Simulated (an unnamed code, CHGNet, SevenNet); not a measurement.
PbI2 (R-3m, No. 166, 6 atoms in the primitive cell, 18 in the hexagonal cell that a and c describe; start COD 9009143): properties by level of theory

```
level (code)           lattice parameter a (Å)  c axis length (Å)
---------------------  -----------------------  -----------------
CHGNet-r²SCAN                            4.595             45.003
SevenNet-0                               4.677             47.621
SevenNet-l3i5                            4.679             47.561
r²SCAN (unnamed code)                          4.628             43.933
r²SCAN+rVV10 (unnamed code)                    4.559             42.413
```

Caveats: the relaxation could not lower the start's symmetry, so the cell can be a saddle point above a distorted one (CHGNet-r²SCAN, SevenNet-0, SevenNet-l3i5). The unnamed code's density-functional and Hartree–Fock values are scalar-relativistic unless marked +SOC, with PAW data made under PBE.

The computed numbers hold no vibrational or temperature effects.

The unnamed code is a quantum-chemistry and plane-wave program.
